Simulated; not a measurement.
The starting structures come from a database of crystals and need not be the phases stable at ambient conditions.

**Evanescent states of CaI₂ (P-3m1, CdI2 type, not sure to be the ambient phase, 3 atoms a cell, 39.3 Å³ an atom) along the normal of (110)**

Computed with r2SCAN (plane waves, PAW).

The gap is the functional's own, uncorrected, and κ follows it; spin-orbit coupling is left out. Mid-gap values are interpolated between the computed energies.

Energies count from the valence-band top; κ is the least over a 6×4 mesh across the current.

```csv
E (eV),κ (1/Å),where
0.10,0.152,Γ
0.28,0.186,Γ
0.47,0.210,Γ
0.67,0.229,Γ
0.85,0.244,Γ
1.04,___,Γ
1.24,___,Γ
1.43,___,Γ
1.61,___,Γ
1.80,___,Γ
2.00,___,Γ
2.19,___,Γ
2.38,___,Γ
2.56,___,Γ
2.75,___,Γ
2.94,0.248,Γ
3.13,0.227,Γ
3.33,0.202,Γ
3.52,0.169,Γ
3.71,0.121,Γ
```

Problem. Fill in the missing entries.

Solution. 
- 1.04, κ (1/Å): 0.256
- 1.24, κ (1/Å): 0.266
- 1.43, κ (1/Å): 0.273
- 1.61, κ (1/Å): 0.278
- 1.80, κ (1/Å): 0.282
- 2.00, κ (1/Å): 0.284
- 2.19, κ (1/Å): 0.284
- 2.38, κ (1/Å): 0.283
- 2.56, κ (1/Å): 0.279
- 2.75, κ (1/Å): 0.265
